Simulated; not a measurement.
Base system: Bi in the A7 type structure (space group R-3m, No. 166; a = 4.521 Å, c = 12.028 Å (hexagonal axes); layered).

Calculations: r2SCAN+rVV10 (PAW; 500 eV plane waves; spin-orbit coupling left out).

For the base:

The volume per atom is 35.48 Å³.

Now apply this change: In takes the place of Bi on all its sites, then cell and atoms are relaxed.

Q: How does this affect the volume per atom?

A: The volume per atom drops by 9.02 Å³ (35.48 Å³ → 26.46 Å³).

Stability against distortions was not tested. For In in this form, whether it has been made was not checked. On relaxing, In left the A7 type: it ended in a rhombohedral structure with one atom per primitive cell (still R-3m), where each atom has six equal nearest neighbours at 3.06 Å, so the volume change includes this change of structure. This is not the structure that In has at room temperature and ambient pressure.
